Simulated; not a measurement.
Band offsets of GaAs less GaP at a (0001) junction, both in the wurtzite type (GaP and GaAs held in this type, which need not be the stable form) on the lattice of GaP strained by -3 %, plain interfaces, from a 6/6 superlattice relaxed at PBE. Every level ran on that geometry; hybrids on coarser meshes.

Values marked by level come from PBE (plane waves to 420 eV, PAW); r2SCAN (plane waves to 500 eV, PAW); HSE06 (plane waves to 420 eV, PAW); HSE06 with spin-orbit coupling (plane waves to 420 eV, PAW). Geometries and values that name no level are of the first. Values not marked SOC have no spin–orbit coupling; PBE gaps are too small against experiment. Its k-point mesh 12×12×1, Fermi–Dirac width 0.01 eV. HSE06 ran on meshes of its own (6×6×3, 6×6×1); its edges and gaps are taken over the mesh and over extra points off it, mostly where PBE has its edges.

```tsv
level	valence offset (eV)	conduction offset (eV)	alignment
r2SCAN	+0.81	-0.30	type I
HSE06+SOC	[?]	[?]	[?]
```

**Question.** Complete the blanks.

**Answer.** 
- HSE06+SOC, valence offset (eV): +0.97
- HSE06+SOC, conduction offset (eV): -0.27
- HSE06+SOC, alignment: type I
